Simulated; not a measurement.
The reference is an 8-atom supercell of Al in the fcc (Cu type) structure (space group Fm-3m, No. 225; a = 3.991 Å) at its relaxed geometry.

The values are results of r2SCAN/PAW, no SOC, earlier PAW set, not measurements.

Before the change:

- Pressure = -0.3 GPa

One thing is altered: one Al atom is replaced by In, atoms relaxed at fixed cell, starting from a slightly rattled geometry.

Tabulated Pauling electronegativity and covalent radius: Al 1.61, 1.21 Å; In 1.78, 1.42 Å.

### Question
What does the calculation give for the pressure and largest displacement of a host atom from its site in the perfect cell after the change?

### Answer
The pressure increases by 7.5 GPa, from -0.3 GPa to 7.2 GPa; the largest displacement of a host atom from its site in the perfect cell comes out as 0.00 Å. Symmetry fixes this zero: every atom of this small cell sits on an inversion centre, so the neighbours of In cannot relax outward as they could in a larger cell.

The cell is small, so the values are those of an ordered compound at a high defect concentration; dilute-limit values will differ. The defect cell is not spin-polarised.
